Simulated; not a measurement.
zinc blende AlP, (110) cell, strained to Si +2.0% (held in plane at the lattice of Si strained by +2 %): strain +1.32 and +1.24 % in plane, -0.74 % along the normal after relaxing.

```yaml
crystal:
  lattice:
    - [3.94642, 0.00000, 0.00000]
    - [0.00000, 5.57670, 0.00000]
    - [0.00000, 0.00000, 3.86592]
  atoms:
    - { symbol: Al, position: [0.00000, 0.00138, 0.00000] }
    - { symbol: P, position: [0.50000, 0.24862, 0.00000] }
    - { symbol: Al, position: [0.50000, 0.50138, 0.50000] }
    - { symbol: P, position: [0.00000, 0.74862, 0.50000] }
```

Values marked by level come from PBE (plane waves to 420 eV, PAW); HSE06 (plane waves to 420 eV, PAW). Geometries and values that name no level are of the first. Spin–orbit coupling is left out; PBE gaps are too small against experiment. Its k-point mesh 8×6×8, Fermi–Dirac width 0.01 eV. HSE06 ran on meshes of its own (5×4×5); its edges and gaps are taken over the mesh and over extra points off it, mostly where PBE has its edges.

All levels ran on one geometry.

```
level   mesh  gap (eV)  valence edge over the mean potential (eV)  conduction edge (eV)
-----  -----  --------  -----------------------------------------  --------------------
PBE    8×6×8      1.55                                       2.63                  4.18
HSE06  5×4×5      2.24                                       2.15                  4.39
```
